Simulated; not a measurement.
# YN: biaxial strain +2.50 %, plane normal [001], relaxed out of plane

Take YN in the rock salt structure (space group Fm-3m, No. 225; a = 4.906 Å) as the base. Axes: x, y, z lie along the cube axes.

Now apply this change: biaxial strain +2.50 %, plane normal [001], relaxed out of plane (Cartesian); in-plane vectors clamped, the third vector and the atoms free.

All numbers come from plane-wave PAW DFT at the PBE level (unnamed code 420 eV), without spin-orbit coupling. Γ-centred 12×12×12 mesh, Fermi–Dirac width 0.05 eV.

- Space group = I4/mmm (No. 139) (base Fm-3m (No. 225))
- Shortest interatomic distance = 2.423 Å (base 2.453 Å)
- Energy relative to the base (free energy F) = +18 meV/atom
- Pressure (mean of the normal stresses, compression positive) = -4.99 GPa (base 0.00 GPa)
- Band gap = 0.10 eV (base 0.21 eV)
- Gap character = indirect, Γ → M
- Smallest direct gap = 0.61 eV (base 0.61 eV)
- Electron mass = 1.3 mₑ along k, 0.13 mₑ across (at X) (base 1.3 mₑ along k, 0.11 mₑ across (at X))
- Hole mass = 0.17 mₑ out of plane, 1.1 mₑ in plane (at Γ)
- Valence-band top at Γ (three highest levels, from the VBM) = 0.00, -0.15, -0.15 eV (base 0.00, 0.00, 0.00 eV)
- Valley order (the lowest conduction-band minima on the path, energy above the VBM, named in the base's zone) = X along [001] 0.10 eV; X along [100] 0.21 eV (base X along ⟨100⟩ 0.21 eV)
- Out-of-plane strain = -1.24 %
- Ratio −ε⊥/ε∥ = 0.50
- Mean in-plane stress (compression positive) = -7.5 GPa

Effective masses come from finite differences of ±0.01 Å⁻¹. Along k means along the line from Γ to the band edge. Whether these cells are dynamically stable was not tested. The zero or small gap of YN can change with the level of theory. Labels are those of the standard path for the cell's own space group.
